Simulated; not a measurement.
A structure of (SrTiO3)2/(PbTiO3)6 cubic perovskite (001) superlattice on SrTiO3 (PbTiO3 held in this type, which need not be the stable form; untilted and non-polar, as the cell's symmetry holds it, where a distortion can lie lower) off equilibrium:

```yaml
crystal:
  lattice:
    - [3.93647, 0.00000, 0.00000]
    - [0.00000, 3.93647, 0.00000]
    - [0.00000, 0.00000, 31.79752]
  atoms:
    - { symbol: Sr, position: [0.00000, 0.00000, 0.00000] }
    - { symbol: O, position: [0.50000, 0.50000, 0.00000] }
    - { symbol: Ti, position: [0.50000, 0.50000, 0.06190] }
    - { symbol: O, position: [0.50000, 0.00000, 0.06190] }
    - { symbol: O, position: [0.00000, 0.50000, 0.06190] }
    - { symbol: Sr, position: [0.00000, 0.00000, 0.12380] }
    - { symbol: O, position: [0.50000, 0.50000, 0.12380] }
    - { symbol: Ti, position: [0.50000, 0.50000, 0.18570] }
    - { symbol: O, position: [0.50000, 0.00000, 0.18570] }
    - { symbol: O, position: [0.00000, 0.50000, 0.18570] }
    - { symbol: Pb, position: [0.00000, 0.00000, 0.24840] }
    - { symbol: O, position: [0.50000, 0.50000, 0.24840] }
    - { symbol: Ti, position: [0.50000, 0.50000, 0.31110] }
    - { symbol: O, position: [0.50000, 0.00000, 0.31110] }
    - { symbol: O, position: [0.00000, 0.50000, 0.31110] }
    - { symbol: Pb, position: [0.00000, 0.00000, 0.37380] }
    - { symbol: O, position: [0.50000, 0.50000, 0.37380] }
    - { symbol: Ti, position: [0.50000, 0.50000, 0.43650] }
    - { symbol: O, position: [0.50000, 0.00000, 0.43650] }
    - { symbol: O, position: [0.00000, 0.50000, 0.43650] }
    - { symbol: Pb, position: [0.00000, 0.00000, 0.49920] }
    - { symbol: O, position: [0.50000, 0.50000, 0.49920] }
    - { symbol: Ti, position: [0.50000, 0.50000, 0.56190] }
    - { symbol: O, position: [0.50000, 0.00000, 0.56190] }
    - { symbol: O, position: [0.00000, 0.50000, 0.56190] }
    - { symbol: Pb, position: [0.00000, 0.00000, 0.62460] }
    - { symbol: O, position: [0.50000, 0.50000, 0.62460] }
    - { symbol: Ti, position: [0.50000, 0.50000, 0.68730] }
    - { symbol: O, position: [0.50000, 0.00000, 0.68730] }
    - { symbol: O, position: [0.00000, 0.50000, 0.68730] }
    - { symbol: Pb, position: [0.00000, 0.00000, 0.75000] }
    - { symbol: O, position: [0.50000, 0.50000, 0.75000] }
    - { symbol: Ti, position: [0.50000, 0.50000, 0.81270] }
    - { symbol: O, position: [0.50000, 0.00000, 0.81270] }
    - { symbol: O, position: [0.00000, 0.50000, 0.81270] }
    - { symbol: Pb, position: [0.00000, 0.00000, 0.87540] }
    - { symbol: O, position: [0.50000, 0.50000, 0.87540] }
    - { symbol: Ti, position: [0.50000, 0.50000, 0.93810] }
    - { symbol: O, position: [0.50000, 0.00000, 0.93810] }
    - { symbol: O, position: [0.00000, 0.50000, 0.93810] }
```

These are PBE (plane waves to 420 eV, PAW) values and carry that method's errors. Spin–orbit coupling is left out; the runs are not spin-polarised. Its k-point mesh 6×6×1, Fermi–Dirac width 0.01 eV.

### Question
What forces act on the atoms (eV/Å, in the order given), and what is the pressure?

### Answer
```
atom     Fx     Fy      Fz
----  -----  -----  ------
Sr1   0.000  0.000  -0.054
O2    0.000  0.000  -0.033
Ti3   0.000  0.000   0.000
O4    0.000  0.000   0.000
O5    0.000  0.000   0.000
Sr6   0.000  0.000   0.054
O7    0.000  0.000   0.033
Ti8   0.000  0.000   0.301
O9    0.000  0.000  -0.254
O10   0.000  0.000  -0.254
Pb11  0.000  0.000   0.060
O12   0.000  0.000   0.031
Ti13  0.000  0.000  -0.003
O14   0.000  0.000  -0.001
O15   0.000  0.000  -0.001
Pb16  0.000  0.000   0.000
O17   0.000  0.000   0.003
Ti18  0.000  0.000   0.000
O19   0.000  0.000   0.000
O20   0.000  0.000   0.000
Pb21  0.000  0.000   0.000
O22   0.000  0.000   0.000
Ti23  0.000  0.000   0.000
O24   0.000  0.000   0.000
O25   0.000  0.000   0.000
Pb26  0.000  0.000   0.000
O27   0.000  0.000   0.000
Ti28  0.000  0.000   0.000
O29   0.000  0.000   0.000
O30   0.000  0.000   0.000
Pb31  0.000  0.000   0.000
O32   0.000  0.000  -0.003
Ti33  0.000  0.000   0.003
O34   0.000  0.000   0.001
O35   0.000  0.000   0.001
Pb36  0.000  0.000  -0.060
O37   0.000  0.000  -0.031
Ti38  0.000  0.000  -0.301
O39   0.000  0.000   0.254
O40   0.000  0.000   0.254
```

Pressure: 1.36 GPa.
